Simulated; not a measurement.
Chalcopyrite LiInTe₂, treated with LDA (plane waves, PAW).

Run with plane-wave cutoff 520 eV, 8×8×8 k mesh, Fermi–Dirac smearing 0.01 eV, scalar-relativistic PAW data made under PBE.

Shape and atoms are relaxed at each volume.

Pressure at four volumes; x = ln(V/31.061 Å³). One pressure is withheld.

| V (Å³/atom) | x | P (GPa) |
|---|---|---|
| 29.819 | -0.0408 | 1.287 |
| 31.061 | 0.0000 | -0.001 |
| 31.683 | 0.0198 | -0.546 |
| 32.304 | 0.0392 | ? |

Question: Pass a parabola P(x) through the three rows shown, estimate the bulk modulus and its pressure derivative near zero pressure, and predict the withheld pressure.

Answer: Slopes between the rows: (-0.001 − (1.287))/(0.0000 − (-0.0408)) = -31.57 and (-0.546 − (-0.001))/(0.0198 − (0.0000)) = -27.53 GPa. Their difference over the span 0.0606 is c = 4.04/0.0606 = 66.7 GPa, so P(x) = 1.287 + (-31.57)(x − (-0.0408)) + 66.7 (x − (-0.0408))(x − (0.0000)). At the middle row B = −dP/dx = −[-31.57 + 66.7 × 0.0408] = 28.8 GPa, and B′ = dB/dP = 2c/B = 4.6. At x = 0.0392 the parabola gives -1.029 GPa; the run gives -1.023 GPa. The Birch–Murnaghan fit to the energies at all volumes has B0 = 28.6 GPa and B′ = 4.8.

Spin–orbit coupling is not included.
